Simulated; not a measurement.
Starting structure for GeH3 on the (100) surface of germanium (2x1 monohydride; a constructed slab, bottom: dihydride, held), one in a cell of 66 Å², started at the site 'top H'.

```
CELL_PARAMETERS angstrom
      8.14587     0.00000     0.00000
      0.00000     8.14587     0.00000
      0.00000     0.00000    31.50000
ATOMIC_POSITIONS crystal
  Ge 0.25000 0.00000 0.33494
  Ge 0.25000 0.50000 0.33494
  Ge 0.75000 0.00000 0.33494
  Ge 0.75000 0.50000 0.33494
  Ge 0.25000 0.25000 0.38065
  Ge 0.25000 0.75000 0.38065
  Ge 0.75000 0.25000 0.38065
  Ge 0.75000 0.75000 0.38065
  Ge 0.99766 0.25000 0.42594
  Ge 0.99766 0.75000 0.42594
  Ge 0.50234 0.25000 0.42594
  Ge 0.50234 0.75000 0.42594
  Ge 0.99549 0.00000 0.47137
  Ge 0.99549 0.50000 0.47137
  Ge 0.50451 0.00000 0.47137
  Ge 0.50451 0.50000 0.47137
  Ge 0.25000 0.00000 0.51391
  Ge 0.25000 0.50000 0.51391
  Ge 0.75000 0.00000 0.51985
  Ge 0.75000 0.50000 0.51985
  Ge 0.25000 0.25000 0.55779
  Ge 0.25000 0.75000 0.55779
  Ge 0.75000 0.25000 0.56676
  Ge 0.75000 0.75000 0.56676
  Ge 0.01514 0.25000 0.60813
  Ge 0.01514 0.75000 0.60813
  Ge 0.48486 0.25000 0.60813
  Ge 0.48486 0.75000 0.60813
  Ge 0.09494 0.00000 0.64820
  Ge 0.09494 0.50000 0.64820
  Ge 0.40506 0.00000 0.64820
  Ge 0.40506 0.50000 0.64820
  H  0.39806 0.00000 0.30303
  H  0.39806 0.50000 0.30303
  H  0.10194 0.00000 0.30303
  H  0.10194 0.50000 0.30303
  H  0.89806 0.00000 0.30303
  H  0.89806 0.50000 0.30303
  H  0.60194 0.00000 0.30303
  H  0.60194 0.50000 0.30303
  H  0.03055 0.00000 0.69469
  H  0.03055 0.50000 0.69469
  H  0.46945 0.00000 0.69469
  H  0.46945 0.50000 0.69469
  Ge 0.03055 0.00000 0.74358
  H  0.20855 0.00000 0.75945
  H  0.94155 0.15416 0.75945
  H  0.94155 0.84584 0.75945
```

The numbers are results of PBE (plane waves to 420 eV, PAW), not measurements.

Set-up: 48 atoms, 12.3 Å thick at the start with caps and adatoms under the adsorbate (thin: gaps and levels are the slab's own); mesh 3x3x1; 0.01 eV smearing; dipole correction on; 24 atoms held, the rest relaxed; symmetry of the start imposed; spin-polarised, no spin-orbit, no U, no dispersion correction. Held atoms (counted from 1): 1, 2, 3, 4, 5, 6, 7, 8, 9, 10, 11, 12, 13, 14, 15, 16, 33, 34, 35, 36, 37, 38, 39, 40.

**Question.** Which atoms move most when this structure relaxes, how far, and what energy is gained?

**Answer.** the energy falls by 0.87 eV; the adsorbate took H from the surface and left as H4Ge. The run ends with a moment of 0.8 μB a cell, a value that depends on the mesh. At the end no host atom lies within bonding distance. In PBE it is, or lies within 0.03 eV of, the lowest of the starts that converged. Moves over a fifth of the largest (Å, atoms counted from 1):

```tsv
atom	Δx	Δy	Δz
H46	-0.34	0.00	1.53
Ge45	-0.28	0.00	1.39
H41	-0.14	0.00	1.39
H47	-0.33	0.00	1.33
H48	-0.33	0.00	1.33
```

Path of the relaxation:

```tsv
step	E − E_final (eV)	largest force component (eV/Å)
1	0.868	2.897
3	0.210	0.655
4	0.125	0.343
6	0.040	0.164
7	0.015	0.103
9	0.003	0.104
10	0.000	0.056
12	0.000	0.012
```
